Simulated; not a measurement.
Step 2 of the relaxation of Fe on the Al site in zinc-blende AlN, charge +1: positions (Å) and forces (eV/Å). Level of theory: PBE, PAW (plane waves to 420 eV). 2×2×2 shifted k-points, spin-polarised from a moment of 4 μB. The relaxation began from the geometry relaxed at the charge before, with small random moves. Other starts of this defect can end lower.

```
64
Lattice="8.8062 0.0000 0.0000 0.0000 0.0000 -8.8062 0.0000 8.8062 0.0000" Properties=species:S:1:pos:R:3:forces:R:3 pbc="T T T"
Fe     0.0030     0.0014    -0.0415   -0.0653    0.0180    0.6619
Al    -0.0084     2.2283    -2.1978    0.5316   -0.0086   -0.6683
Al     2.2057     2.2120    -0.0154    0.3144    0.3588   -0.0716
Al     2.2069     0.0000    -2.1948    0.5290    0.5557   -0.6871
N      1.0932     3.3042    -1.1062   -0.0324   -0.0524    0.2348
N      1.1064     1.0909    -3.3029   -0.2795    0.1741    0.3258
N      3.2934     1.0953    -1.0921    0.0256    0.0694   -0.0239
N      3.3018     3.3044    -3.3038   -0.0729   -0.0428    0.0550
Al    -0.0024     4.4075     0.0060    0.0451    0.0372   -0.2174
Al    -0.0080     6.6032    -2.2325   -0.2431   -0.4814    0.0808
Al     2.1994     6.6040     0.0171    0.7159   -0.5755    0.2136
Al     2.1985     4.4035    -2.2029    0.1351   -0.0111   -0.1237
N      1.1550     7.6768    -1.1261   -1.0829    0.2834    0.4228
N      1.1037     5.4999    -3.3123   -0.0405    0.1672    0.1513
N      3.3087     5.4939    -1.1112   -0.2607    0.2965    0.1987
N      3.3050     7.7031    -3.3072   -0.1142    0.0364    0.2008
Al    -0.0004    -0.0019    -4.3945    0.0990    0.1569   -0.2238
Al     0.0140     2.2102    -6.5935   -0.8846    0.4334    0.3992
Al     2.1995     2.2050    -4.4006    0.1139    0.0047    0.0716
Al     2.2099     0.0052    -6.6038    0.4187   -0.5343    0.5676
N      1.0998     3.3077    -5.4983    0.0803   -0.0536   -0.0861
N      1.1367     1.1438    -7.6407   -0.5742   -0.6568   -1.2426
N      3.3093     1.1100    -5.4983   -0.1986   -0.0351   -0.1507
N      3.3084     3.3148    -7.7028   -0.2274   -0.2397   -0.0601
Al     0.0010     4.4000    -4.4025   -0.0850    0.0624   -0.0198
Al     0.0041     6.6040    -6.6061    0.5103   -0.5779    0.6659
Al     2.1983     6.6153    -4.4084    0.2218   -0.2645    0.0313
Al     2.1969     4.4111    -6.6050    0.2498   -0.0690    0.1481
N      1.1095     7.7043    -5.4995   -0.3191    0.2247   -0.3234
N      1.1051     5.4967    -7.7116   -0.2423    0.3172    0.0171
N      3.3007     5.5083    -5.5041   -0.0767    0.0215   -0.0146
N      3.3091     7.7039    -7.7026   -0.3468    0.2087   -0.1468
Al     4.3998     0.0091     0.0113    0.0910   -0.2025   -0.2546
Al     4.4022     2.2062    -2.2046   -0.0852    0.0016   -0.0104
Al     6.6149     2.2194    -0.0019   -0.8320    0.2842    0.6193
Al     6.5898    -0.0026    -2.2216   -0.2952   -0.2575   -0.1869
N      5.4984     3.3130    -1.1093    0.1753   -0.2131    0.1197
N      5.4990     1.1060    -3.3107    0.0512    0.0000    0.1448
N      7.6606     1.1422    -1.1283    0.7410   -0.7011    0.3169
N      7.6987     3.3085    -3.3079    0.0345   -0.1042    0.1399
Al     4.4050     4.4073    -0.0001   -0.0496   -0.0244   -0.0334
Al     4.4061     6.6012    -2.2019   -0.0188   -0.0136   -0.1127
Al     6.6068     6.6106    -0.0047   -0.6543   -0.5743   -0.4302
Al     6.6071     4.4124    -2.1982   -0.2345   -0.0961   -0.2602
N      5.5062     7.7134    -1.1144    0.0743    0.0452    0.3480
N      5.5016     5.5027    -3.3047    0.0985    0.0815    0.0647
N      7.6976     5.4953    -1.1056    0.3645    0.4867    0.1415
N      7.7158     7.7204    -3.2979   -0.1956   -0.1540   -0.0300
Al     4.3958     0.0077    -4.4035    0.0483   -0.0755    0.0218
Al     4.4042     2.2033    -6.6039    0.0207    0.1586    0.0630
Al     6.6064     2.1976    -4.4081   -0.2483    0.3153    0.1013
Al     6.6032     0.0151    -6.5852   -0.5070    0.1907    0.1334
N      5.5035     3.3051    -5.5022    0.0461   -0.1023   -0.0670
N      5.4917     1.0914    -7.7022    0.5238    0.2147   -0.1314
N      7.6859     1.1067    -5.4946    0.6195   -0.1442   -0.2725
N      7.7071     3.3199    -7.7121    0.1769   -0.4491    0.1095
Al     4.4038     4.4050    -4.4035   -0.0559    0.0125   -0.0501
Al     4.3950     6.6123    -6.6077    0.0756   -0.2266    0.2194
Al     6.5966     6.6002    -4.4080    0.0285    0.0139    0.1429
Al     6.6020     4.3977    -6.6068   -0.1402    0.1170    0.1578
N      5.4959     7.7027    -5.4968    0.1387    0.0889   -0.1248
N      5.4859     5.4984    -7.6956    0.3900    0.2682   -0.1681
N      7.6984     5.4961    -5.4940    0.1341    0.1836   -0.2496
N      7.6694     7.6506    -7.6553    0.6398    1.0525   -0.8485
```

The cell's energy here lies 0.46 eV above the relaxed end, reached after 9 steps.
